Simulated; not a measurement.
**Convergence study of the k-point mesh at a smearing width of 0.3 eV for HfB₂ (P6mm, 3 atoms in the cell)**

```
CELL_PARAMETERS angstrom
      1.57471    -2.72748     0.00000
      1.57471     2.72748     0.00000
      0.00000     0.00000     3.49044
ATOMIC_POSITIONS crystal
  Hf 0.00000 0.00000 0.01432
  B  0.33333 0.66667 0.50000
  B  0.66667 0.33333 0.50000
```

Method of the run: PBE (plane waves, PAW).

Base settings: basis.ecutwfc = 420 eV; kpoints.mp_grid.grid = 12 12 10; hamiltonian.xc = pbe; hamiltonian.pseudopotentials = {kind: paw} (the program's default PAW files); scf.occupations.method = gaussian; scf.occupations.width = 0.1 eV.

In this ladder: scf.occupations.width = 0.3 eV.

Only quantities that move along the ladder and can be compared are tabulated.

The count of work is k-points × plane waves × bands × iterations; it is no time. 

The starting cell has typed, rounded lattice constants, without a prior relaxation at this level. Its lattice was rescaled by up to half a per cent. One atom was moved a little off its site on purpose. The program's pressure includes its estimate of the finite-basis (Pulay) stress.

```csv
kpoints.mp_grid.grid,free energy less the last step's (meV/atom),pressure (GPa),largest difference of a force vector from the last step's (eV/Å),count of work / last
4 4 4,6.94,-0.57,0.015,0.013
5 5 4,6.47,-0.43,0.046,0.016
6 6 5,14.20,-0.33,0.044,0.022
7 7 6,1.16,-0.54,0.013,0.033
9 9 7,2.71,-0.51,0.006,0.050
11 11 9,-0.92,-0.60,0.002,0.083
13 13 10,-0.32,-0.57,0.004,0.13
16 16 13,-0.25,-0.59,0.001,0.22
19 19 15,0.01,-0.57,0.000,0.33
23 23 18,0.03,-0.57,0.000,0.58
28 28 22,0.00,-0.57,0.000,1.0
```

Coarsest kpoints.mp_grid.grid that holds the free energy within 5 meV/atom of the last step, with all finer ones: 7 7 6, at 0.033 of the last step's count of work; the step before is off by 14 meV/atom.

Coarsest kpoints.mp_grid.grid that holds the forces within 0.01 eV/Å of the last step, with all finer ones: 9 9 7, at 0.050 of the last step's count of work; the step before is off by 0.013 eV/Å.

Coarsest kpoints.mp_grid.grid that holds the pressure within 0.2 GPa of the last step, with all finer ones: 7 7 6, at 0.033 of the last step's count of work; the step before is off by 0.24 GPa.

Two neighbours can agree and both be off: 4 4 4 and 5 5 4 differ by 0.46 meV/atom in the free energy, yet lie about 6.5 meV/atom from the last step.

Keys are those of the program.
